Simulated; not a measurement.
H on the 1x1 (100) surface of rock-salt ZrC (cut with top plane C + Zr), one in a 1x1 cell, started at the site 'top C'

Host crystal: rock-salt ZrC, a metal or without a clear band gap (PBE).

The numbers are results of PBE (plane waves to 420 eV, PAW), not measurements.

Model: 9-atom slab, 7.0 Å thick at the start under the adsorbate (thin: gaps and levels are the slab's own), 8x8x1 mesh, Fermi-Dirac 0.1 eV, dipole correction, 4 atoms held, the rest relaxed; start symmetry kept, larger cells not searched; no spin, no spin-orbit, no U, no dispersion correction. At the end it is bonded to C. In PBE it is, or lies within 0.03 eV of, the lowest of the starts that converged.

```
Quantity                                                                                                                 Result
--------------------------------------------------------------------------------------  ---------------------------------------
adsorption energy against ½ H2(g)                                                                                      -0.24 eV
work function of the top face                                                                                           1.81 eV
change of the work function                                                                                            -2.12 eV
change of the step from the bottom to the top vacuum level, against the clean slab                                     -2.13 eV
energy released by relaxation                                                                                           0.13 eV
height of the binding atom over the mean of the host atoms within 0.3 Å of the top one                                  1.244 Å
nearest host atoms of the binding atom                                                  C at 1.13 Å, Zr at 2.72 Å, Zr at 3.58 Å
largest move of a host atom                                                                                              0.08 Å
cost                                                                                             around 40 core-seconds (rough)
```

A negative adsorption energy means that the adsorbate is more stable on the surface than in its reference.
